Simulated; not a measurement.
A structure of (AlN)7/(GaN)7 zinc blende (110) superlattice on SiC (AlN and GaN held in this type, which need not be the stable form) off equilibrium:

```yaml
crystal:
  lattice:
    - [3.09705, 0.00000, 0.00000]
    - [0.00000, 4.37979, 0.00000]
    - [0.00000, 0.00000, 22.47875]
  atoms:
    - { symbol: Al, position: [0.00000, 0.00000, 0.00000] }
    - { symbol: N, position: [0.50000, 0.25000, 0.00000] }
    - { symbol: Al, position: [0.50000, 0.50000, 0.06942] }
    - { symbol: N, position: [0.00000, 0.75000, 0.06942] }
    - { symbol: Al, position: [0.00000, 0.00000, 0.13885] }
    - { symbol: N, position: [0.50000, 0.25000, 0.13885] }
    - { symbol: Al, position: [0.50000, 0.50000, 0.20827] }
    - { symbol: N, position: [0.00000, 0.75000, 0.20827] }
    - { symbol: Al, position: [0.00000, 0.00000, 0.27769] }
    - { symbol: N, position: [0.50000, 0.25000, 0.27769] }
    - { symbol: Al, position: [0.50000, 0.50000, 0.34712] }
    - { symbol: N, position: [0.00000, 0.75000, 0.34712] }
    - { symbol: Al, position: [0.00000, 0.00000, 0.41654] }
    - { symbol: N, position: [0.50000, 0.25000, 0.41654] }
    - { symbol: Ga, position: [0.50000, 0.50000, 0.48797] }
    - { symbol: N, position: [0.00000, 0.75000, 0.48797] }
    - { symbol: Ga, position: [0.00000, 0.00000, 0.56140] }
    - { symbol: N, position: [0.50000, 0.25000, 0.56140] }
    - { symbol: Ga, position: [0.50000, 0.50000, 0.63484] }
    - { symbol: N, position: [0.00000, 0.75000, 0.63484] }
    - { symbol: Ga, position: [0.00000, 0.00000, 0.70827] }
    - { symbol: N, position: [0.50000, 0.25000, 0.70827] }
    - { symbol: Ga, position: [0.50000, 0.50000, 0.78170] }
    - { symbol: N, position: [0.00000, 0.75000, 0.78170] }
    - { symbol: Ga, position: [0.00000, 0.00000, 0.85514] }
    - { symbol: N, position: [0.50000, 0.25000, 0.85514] }
    - { symbol: Ga, position: [0.50000, 0.50000, 0.92857] }
    - { symbol: N, position: [0.00000, 0.75000, 0.92857] }
```

Level of theory: PBE (plane waves to 420 eV, PAW). Spin–orbit coupling is left out. Its k-point mesh 8×6×1, Fermi–Dirac width 0.01 eV.

Question: What forces act on the atoms (eV/Å, in the order given), and what is the pressure?

Answer: 
```
atom     Fx      Fy      Fz
----  -----  ------  ------
Al1   0.000  -0.127  -0.456
N2    0.000  -0.478   0.455
Al3   0.000  -0.060  -0.087
N4    0.000   0.054  -0.041
Al5   0.000  -0.056  -0.010
N6    0.000   0.058   0.001
Al7   0.000  -0.065   0.000
N8    0.000   0.063   0.000
Al9   0.000  -0.056   0.010
N10   0.000   0.058  -0.001
Al11  0.000  -0.060   0.087
N12   0.000   0.054   0.041
Al13  0.000  -0.127   0.456
N14   0.000  -0.478  -0.455
Ga15  0.000  -0.528   0.449
N16   0.000   1.128  -0.392
Ga17  0.000  -0.642   0.059
N18   0.000   0.649   0.027
Ga19  0.000  -0.635   0.001
N20   0.000   0.635  -0.003
Ga21  0.000  -0.628   0.000
N22   0.000   0.630   0.000
Ga23  0.000  -0.635  -0.001
N24   0.000   0.635   0.003
Ga25  0.000  -0.642  -0.059
N26   0.000   0.649  -0.027
Ga27  0.000  -0.528  -0.449
N28   0.000   1.128   0.392
```

Pressure: 6.09 GPa.
